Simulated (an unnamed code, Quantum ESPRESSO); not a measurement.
## LiF (Fm-3m, 2 atoms in the cell) computed with different codes at matched settings

Zone-centre phonon calculation.

```
LiF
1.0
    0.00000     2.01803     2.01803
    2.01803     0.00000     2.01803
    2.01803     2.01803     0.00000
Li F
1 1
Cartesian
  0.00000   0.00000   0.00000
  2.01803   2.01803   2.01803
```

Shared settings, as the unnamed code writes them: kpoints.mp_grid.grid = 9 9 9; scf.occupations.method = fixed. Potentials and cutoffs stand in the table.

```tsv
code	model	highest zone-centre frequency, without LO-TO term (cm⁻¹)	mean ε∞ at this mesh	cutoff
unnamed code	PBE, default PAW files	285	2.06	420 eV
Quantum ESPRESSO	PBE, SSSP 1.1.2 efficiency (PBE) pseudopotentials	287	2.05	40 Ry
```

The spread over the programs that give each value: highest zone-centre frequency, without LO-TO term within 2 cm⁻¹; mean ε∞ at this mesh within 0.01 .

The starting cell comes from a database of computed structures (which also holds hypothetical and non-ambient phases and stackings), without a prior relaxation at this level. Its lattice was rescaled by a random factor within 2.5 % of one.

Keys are those of the unnamed code.
